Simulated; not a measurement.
Take Cu in the fcc (Cu type) structure (space group Fm-3m, No. 225; a = 3.630 Å) as the base.

The other end (x = 1) is Ag in the fcc (Cu type) structure (space group Fm-3m, No. 225): 17.85 Å³/atom, gap zero.

Calculations: PBE (PAW, no spin-orbit coupling).

Base values:

The shortest interatomic distance comes out as 2.567 Å.

One thing is altered: a fraction x = 0.75 of the Cu sites is given to Ag, ordered in a cell of 4 atoms (starting symmetry C2/m) and fully relaxed.

Starting cell:

```yaml
crystal:
  lattice:
    - [0.00000, -2.01555, -2.01555]
    - [-2.01555, -2.01555, 4.03110]
    - [-4.03110, 2.01555, -2.01555]
  atoms:
    - { symbol: Ag, position: [0.00000, 0.00000, 0.00000] }
    - { symbol: Cu, position: [0.50000, 0.00000, 0.50000] }
    - { symbol: Ag, position: [0.75000, 0.50000, 0.25000] }
    - { symbol: Ag, position: [0.25000, 0.50000, 0.75000] }
```

Task: Estimate the effect on the mixing energy, deviation of the volume from the linear and shortest interatomic distance.

Result: The mixing energy comes out as +0.07 eV/atom (to 0.01 eV only: unlike meshes or grids); the deviation of the volume from the linear (Vegard-type) interpolation is +0.5 %; the shortest interatomic distance goes up by 0.1926 Å (2.567 Å → 2.759 Å).

These are small ordered cells, not random alloys; other orderings at the same x differ. Stability against distortions was not tested. All final runs are without spin polarisation.
